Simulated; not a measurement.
A run: Sn with a change (uniaxial strain ε_xx = +1.31 %); PBE/PAW, no spin-orbit coupling, earlier PAW set.

Input:

Input:
```yaml
crystal:
  lattice:
    - [-3.0137724262, 2.9748025132, 1.6067722829]
    - [3.0137724262, -2.9748025132, 1.6067722829]
    - [3.0137724262, 2.9748025132, -1.6067722829]
  atoms:
    - { symbol: Sn, position: [0.75, 0.25, 0.5] }
    - { symbol: Sn, position: [0, 0, 0] }
basis: { ecutwfc: 420, ecutrho_ratio: 4, xc_grid: 2, fft_grid_basis: typed }
kpoints: { mp_grid: { grid: [20, 20, 20] } }
hamiltonian:
  xc: pbe
  dispersion: none
  pseudopotentials: { paw: { folder: ./paw }, kind: paw }
scf: { occupations: { method: fermi_dirac, width: 0.1 }, convergence: { dr2_threshold: 0.0000000002 } }
relax: { f_tol: 0.005, max_steps: 50 }
output: { forces: true, stress: true }
checkpoint: { write: state.ck, write_every: 1000 }
```

Output (explanatory and most iteration lines left out):

```
Relaxation: its limit of steps is 50 (relax.max_steps)
Pseudopotential: Sn, paw, valence charge 14
Crystal: 2 atoms, lattice volume = 57.621 Å³
Basis set: ecut = 420 eV, 1143 PW (Γ), exchange–correlation on 64×64×64 points (8 copies of the dense FFT grid, shifted against one another)
Bands: 18, of which v1, the nominal top of the filled ones, is band 14 counted from 1 (13 counted from 0)
Symmetry: 8 space group operations
Space group: Imma (ITA 74), of the structure as read, at distance tolerance 3.9e-5 Å
k-points: 1166 of 8000
Functional: x = pbe(κ = 0.804, μ = 0.2195149727645171), c = pbe(β = 0.06672455060314922)
SCF iter   1: F=—  HF=-12048.518945 eV  |F-HF|=—  |Δ(HF+E_count)|=         —  Δρ=1.26e-2  dr2=8.63e-2  ethr=3.10e-3  ⟨swp⟩=6.0  Hψ=108637  notcnv=0
SCF iter   2: F=—  HF=-12048.510060 eV  |F-HF|=—  |Δ(HF+E_count)|=   8.88e-3  Δρ=8.34e-3  dr2=3.59e-2  ethr=3.08e-4  ⟨swp⟩=1.2  Hψ=30820  notcnv=0
SCF 1 converged in 8 iterations: F = -12048.510240 eV  dr2 = 1.24e-10
relax step   1: F+E_penalty+E_count = -12048.51023969 eV  Δ(F+E_penalty+E_count) = +0.000e0 eV  max|allowed force component| = 3.001e-2 eV/Å  Δτ_max = 0.0000 Å  (8 SCF iters, accepted)
Crystal: 2 atoms, lattice volume = 57.621 Å³
SCF iter   1: F=—  HF=-12048.510908 eV  |F-HF|=—  |Δ(HF+E_count)|=         —  Δρ=3.36e-4  dr2=4.69e-5  ethr=1.50e-7  ⟨swp⟩=3.0  Hψ=84618  notcnv=0
SCF iter   2: F=—  HF=-12048.510914 eV  |F-HF|=—  |Δ(HF+E_count)|=   6.51e-6  Δρ=2.10e-4  dr2=2.04e-5  ethr=1.50e-7  ⟨swp⟩=1.0  Hψ=20988  notcnv=0
SCF 2 converged in 6 iterations: F = -12048.510911 eV  dr2 = 1.42e-10
relax step   2: F+E_penalty+E_count = -12048.51091064 eV  Δ(F+E_penalty+E_count) = -6.710e-4 eV  max|allowed force component| = 2.089e-2 eV/Å  Δτ_max = 0.0132 Å  (6 SCF iters, accepted)
Crystal: 2 atoms, lattice volume = 57.621 Å³
SCF iter   1: F=—  HF=-12048.511548 eV  |F-HF|=—  |Δ(HF+E_count)|=         —  Δρ=7.68e-4  dr2=2.43e-4  ethr=8.72e-6  ⟨swp⟩=4.5  Hψ=78950  notcnv=0
SCF iter   2: F=—  HF=-12048.511543 eV  |F-HF|=—  |Δ(HF+E_count)|=   5.56e-6  Δρ=4.80e-4  dr2=1.07e-4  ethr=8.69e-7  ⟨swp⟩=1.0  Hψ=30335  notcnv=0
SCF 3 converged in 8 iterations: F = -12048.511543 eV  dr2 = 1.77e-11
relax step   3: F+E_penalty+E_count = -12048.51154304 eV  Δ(F+E_penalty+E_count) = -6.324e-4 eV  max|allowed force component| = 2.357e-4 eV/Å  Δτ_max = 0.0301 Å  (8 SCF iters, accepted)
SCF converged after 8 iterations
Free energy (F): -12048.511543 eV
Internal energy: -12048.477895 eV  (E = F + TS)
E sigma→0 (E₀):  -12048.494719 eV
Entropy (-TS):   -0.033648 eV (-16.824 meV/atom)
Fermi energy:    9.914013 eV
--- Forces (eV/Å), atoms counted from 1 ---
  atom   1  Sn     0.00000000     0.00000000     0.00023565
  atom   2  Sn     0.00000000     0.00000000    -0.00023565
--- Stress (GPa, compression-positive) ---
       -0.785106       0.000000       0.000000
        0.000000      -0.663531       0.000000
        0.000000       0.000000      -0.343137
  P = ⅓ Tr σ = -0.5973 GPa (-5.973 kbar)
--- Relaxed structure (3 steps of the walk, 3 accepted, 0 SCFs on fresh bases) ---
  atoms:
    - { symbol: Sn, position: [0.7634581209610607, 0.26345812096106075, 0.4999999999999999] }
    - { symbol: Sn, position: [-0.013458120961060797, -0.013458120961060797, 0.0] }
```

Stability against distortions was not tested. The cell was made from Sn (space group I4_1/amd, No. 141) by this change: uniaxial strain ε_xx = +1.31 %.
